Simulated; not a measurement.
```yaml
crystal:
  lattice:
    - [-3.18287, 5.67528, 2.79635]
    - [3.18287, -5.67528, 2.79635]
    - [3.18287, 5.67528, -2.79635]
  atoms:
    - { symbol: S, position: [0.89833, 0.81868, 0.71701] }
    - { symbol: S, position: [0.39833, 0.68132, 0.07965] }
    - { symbol: S, position: [0.60167, 0.31868, 0.92035] }
    - { symbol: S, position: [0.10167, 0.18132, 0.28299] }
    - { symbol: Si, position: [0.75000, 0.75000, 0.00000] }
    - { symbol: Si, position: [0.25000, 0.25000, 0.00000] }
```

No spin polarisation.

Level of theory: PBE (plane waves to 420 eV, PAW, without spin-orbit coupling). k-mesh 8×8×8 (Γ-centred); smearing 0.05 eV (Fermi–Dirac).

### Question
What smallest direct gap does the calculation give?

### Answer
3.45 eV.

### Question
Estimate the electron mass.

### Answer
1.4 mₑ along x, 1.6 mₑ along y, 0.74 mₑ along z (off the special points).

### Question
What is the computed stress (xx, yy, zz, yz, xz, xy; compression positive)?

### Answer
(-0.01, -0.02, -0.02, 0.00, 0.00, 0.00) GPa.

### Question
Estimate the band gap.

### Answer
3.10 eV.

The cells carry an imposed strain or load. Effective masses come from finite differences of ±0.01 Å⁻¹. Stability against distortions was not tested. The cell was made from SiS2 (space group Ibam, No. 72; made of chains) by this change: uniaxial strain ε_yy = +2.01 %. No dispersion term is included, though the crystal is made of layers, chains or molecules, so its spacings can come out too wide.

The program is a quantum-chemistry and plane-wave code.
